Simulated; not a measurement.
**Response to strain in PbSe**

Consider PbSe in the rock salt structure (space group Fm-3m, No. 225; a = 6.178 Å). Axes: x, y, z lie along the cube axes.

Strains are applied to the cell and any free atomic positions relax.

Level of theory: r2SCAN, PAW, cutoff 500 eV, no spin-orbit coupling.

Candidates:
(a) uniaxial strain ε_zz = −1.00 %
(b) uniaxial strain ε_zz = −0.50 %
(c) uniaxial strain ε_zz = −1.50 %
(d) uniaxial strain ε_zz = −3.00 %
(e) uniaxial strain ε_zz = −2.50 %

Notes on the quantities. energy relative to the base: free energy F.

Question: Order them by energy relative to the base, highest first.

Answer: (d) uniaxial strain ε_zz = −3.00 % (+12 meV/atom), (e) uniaxial strain ε_zz = −2.50 % (+8.2 meV/atom), (c) uniaxial strain ε_zz = −1.50 % (+2.8 meV/atom), (a) uniaxial strain ε_zz = −1.00 % (+1.2 meV/atom), (b) uniaxial strain ε_zz = −0.50 % (+0.3 meV/atom)

Stability against distortions was not tested.
